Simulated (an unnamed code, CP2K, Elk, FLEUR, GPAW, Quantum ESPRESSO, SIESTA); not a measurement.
**Code comparison for LiF (Fm-3m, 2 atoms in the cell)**

Self-consistent single point.

```
CELL_PARAMETERS angstrom
      0.00000     2.01803     2.01803
      2.01803     0.00000     2.01803
      2.01803     2.01803     0.00000
ATOMIC_POSITIONS crystal
  Li 0.00000 0.00000 0.00000
  F  0.50000 0.50000 0.50000
```

Shared settings, as the unnamed code writes them: kpoints.mp_grid.grid = 9 9 9; scf.occupations.method = fixed. Potentials and cutoffs stand in the table.

```json
[
 {"code": "GPAW", "model": "PBEsol, GPAW PAW datasets PBEsol (made by gpaw-setup)", "gap on the mesh (eV)": "8.832", "cutoff": "950 eV"},
 {"code": "Quantum ESPRESSO", "model": "PBEsol, SSSP 1.1.2 efficiency (PBE) pseudopotentials", "gap on the mesh (eV)": "8.789", "cutoff": "40 Ry"},
 {"code": "CP2K", "model": "PBEsol, GPW, DZVP-MOLOPT-SR-GTH basis, GTH-PBE potentials (GTH_POTENTIALS)", "gap on the mesh (eV)": "8.804", "cutoff": "grid 550 Ry"},
 {"code": "SIESTA", "model": "GGA PBEsol, numerical atomic orbitals TZP, PseudoDojo PBEsol standard norm-conserving potentials (rewritten from UPF to PSML)", "gap on the mesh (eV)": "8.820", "cutoff": "grid 400 Ry"},
 {"code": "Elk", "model": "PBEsol, all-electron FP-LAPW, Elk's shipped species files, default APW+lo basis", "gap on the mesh (eV)": "8.881", "cutoff": "rgkmax 7"},
 {"code": "unnamed code", "model": "PBEsol, default PAW files made with PBE", "gap on the mesh (eV)": "8.864", "cutoff": "420 eV"},
 {"code": "FLEUR", "model": "PBEsol, all-electron FLAPW (FLEUR), scalar-relativistic valence", "gap on the mesh (eV)": "9.154", "cutoff": "Kmax 4.5 1/bohr"}
]
```

Gaps are read on the mesh.

The spread over the programs that give each value: gap on the mesh within 0.365 eV.

CP2K and SIESTA use small atom-centred bases, whose incompleteness enters pressures, forces and empty levels differently from a plane-wave cutoff. Elk and FLEUR treat all electrons, but the usual bases taken here (sphere radii, linearisation, local orbitals, empty states) were not tested for convergence, so the values are no reference for the others. In the gap, FLEUR (by 0.323) lies more than 0.12 eV from the median of the plane-wave programs.

The starting cell comes from a database of computed structures (which also holds hypothetical and non-ambient phases and stackings), without a prior relaxation at this level. Its lattice was rescaled by a random factor within 2.5 % of one.

Left out of this page: ABINIT (with a known weakness of the program).

Keys are those of the unnamed code.
